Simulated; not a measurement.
Base system: NaF in the rock salt structure (space group Fm-3m, No. 225; a = 4.7012 Å). Axes: x, y, z lie along the cube axes.

Method: plane-wave PAW DFT at the PBE level (unnamed code 420 eV), no SOC.

Base values:

The band gap comes out as 6.09 eV, the valence-band top at Γ is 0.00, 0.00, 0.00 eV and the gap character comes out as direct at Γ.

Perturbation: a pure shear with ε_xy = ε_yx = 0.0114; the atoms relax in the strained cell.

Question: Predict the new band gap.

Answer: The band gap drops by 0.03 eV, from 6.09 eV to 6.06 eV.

Question: What does the calculation give for the stress after the change?

Answer: The stress (xx, yy, zz, yz, xz, xy; compression positive) comes out as (0.01, 0.01, -0.01, 0.00, 0.00, -0.61) GPa.

Question: What happens to the energy relative to the base?

Answer: The energy increases by 0.6 meV/atom.

Question: Estimate the effect on the valence-band top at Γ.

Answer: The valence-band top at Γ (three highest levels, from the VBM) goes from 0.00, 0.00, 0.00 eV to 0.00, -0.03, -0.06 eV.

Question: Predict the new gap character.

Answer: The gap character remains direct at Γ.

Stability against distortions was not tested. Labels are those of the standard path for the cell's own space group.
